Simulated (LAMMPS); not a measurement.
Segregation of Pt to boundaries in Au (fcc) at 0 K.

Level of theory: classical force field (static), pair style eam, the elements' _u3.eam files (universal-3 set of Foiles, Baskes and Daw); code LAMMPS.

Question: Order these cases (boundary: Σ17 symmetric tilt [001] (410); Σ21 symmetric tilt [111] (4-51); Σ51 symmetric tilt [1-10] (772); Σ65 symmetric tilt [001] (810); Σ11 symmetric tilt [1-10] (332)) by strongest binding, lowest first.

Answer: Σ65 symmetric tilt [001] (810) (-0.10 eV), Σ51 symmetric tilt [1-10] (772) (-0.07 eV), Σ17 symmetric tilt [001] (410) (-0.05 eV), Σ21 symmetric tilt [111] (4-51) (-0.02 eV), Σ11 symmetric tilt [1-10] (332) (-0.02 eV)
